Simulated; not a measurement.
Consider YN in the rock salt structure (space group Fm-3m, No. 225).

```
YN
1.0
    0.00000     2.45292     2.45292
    2.45292     0.00000     2.45292
    2.45292     2.45292     0.00000
Y N
1 1
Direct
  0.00000   0.00000   0.00000
  0.50000   0.50000   0.50000
```

Cartesian axes are those of the cell as printed.

The values are results of DFT with PBE, PAW potentials and a 420 eV plane-wave cutoff, no spin-orbit coupling, not measurements.

For the base:

Valley order: X along ⟨100⟩ 0.21 eV

Modification: biaxial strain −3.00 %, plane normal [001], relaxed out of plane (Cartesian); in-plane vectors clamped, the third vector and the atoms free.

Problem. What happens to the valley order?

Solution. The valley order (the lowest conduction-band minima on the path, energy above the VBM, named in the base's zone) goes from X along ⟨100⟩ 0.21 eV to X along [100] 0.03 eV; X along [001] 0.15 eV.

The levels and masses belong to the bands next to the band gap. Whether these cells are dynamically stable was not tested. The final runs are not spin-polarised.
